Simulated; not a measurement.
Cost and result by functional for the surface energy of the (110) surface of theta Al2O3 (a metastable polymorph) in its 1x1 cell (cut with top plane Al + 2 O, bottom plane Al + 2 O), outermost plane spacing 0.20 Å in the ideal cut (in the relaxation O ended outermost), in the program (plane waves, PAW). Single points on the PBE structure, on one kind of machine; costs are rough ratios of the slab run's core time (references not counted) to the cheapest single point. r2SCAN's cost holds its higher cutoff (500 against 420 eV). Differences are taken against HSE06 for comparison alone: no measured value is at hand, so the table doesn't rank accuracy. HSE06 ran on a coarser k-mesh (3x3x1 against 5x5x1), which lowers its cost; the mesh's effect on its surface energy wasn't tested, but should be small in a wide-gap oxide.

Set-up: 50 atoms, Al20O30, 13.7 Å thick at the start; mesh 5x5x1; 0.025 eV smearing; dipole correction on; all atoms relaxed; symmetry of the start imposed; no spin, no spin-orbit, no U. These notes are the PBE run's.

```json
[
 {"functional": "RPBE", "relative cost": "1", "surface energy (J/m²)": "1.94", "less HSE06 (J/m²)": "-0.40"},
 {"functional": "PBEsol", "relative cost": "1", "surface energy (J/m²)": "2.35", "less HSE06 (J/m²)": "0.01"},
 {"functional": "LDA", "relative cost": "1", "surface energy (J/m²)": "2.55", "less HSE06 (J/m²)": "0.21"},
 {"functional": "r2SCAN", "relative cost": "2", "surface energy (J/m²)": "2.47", "less HSE06 (J/m²)": "0.14"},
 {"functional": "HSE06", "relative cost": "9", "surface energy (J/m²)": "2.34", "less HSE06 (J/m²)": "0.00"},
 {"functional": "PBE (the relaxed run's value)", "relative cost": "–", "surface energy (J/m²)": "2.15", "less HSE06 (J/m²)": "-0.19"}
]
```

The values span 0.61 J/m², while the single points' costs differ by a factor of roughly 9. Differences are of unrounded values.

The program is a code for electronic structure.
